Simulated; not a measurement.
# SiO2 under a change: Li interstitial (started 2.12 Å from the nearest host atom)

The parent structure is an 18-atom supercell of SiO2 (space group P3_121, No. 152; a = 4.948 Å, c = 5.441 Å) at its relaxed geometry.

Modification: one Li atom is added in an open site, starting 2.12 Å from the nearest host atom, atoms relaxed at fixed cell.

Computed with PBEsol (PAW, no SOC), earlier PAW set. Γ-centred 3×5×5 mesh, Fermi–Dirac width 0.01 eV.

| quantity | base | changed | shift |
|---|---|---|---|
| pressure | 0.0 GPa | 3.0 GPa | +3.0 GPa |
| gap of the supercell | 5.72 eV | zero | – |
| total moment of the cell | – | 0.0 μB | – |
| final site of the added atom | – | 4 O at 1.94–1.99 Å | – |

Neutral Li gives the cell an odd number of electrons. The zero moment goes with a partly filled band shared equally by both spins; an isolated neutral Li defect would keep an unpaired electron. The cell is small, so the values are those of an ordered compound at a high defect concentration; dilute-limit values will differ. The mesh was chosen for an insulator and is coarse for the gapless case. The cell with the added atom had no symmetry (P1) from the start, so none held the atoms in place. Seeded moments were not kept for Li interstitial (started 2.12 Å from the nearest host atom). The run of the defect cell allowed spin polarisation but ended non-magnetic, with 0.0 μB.
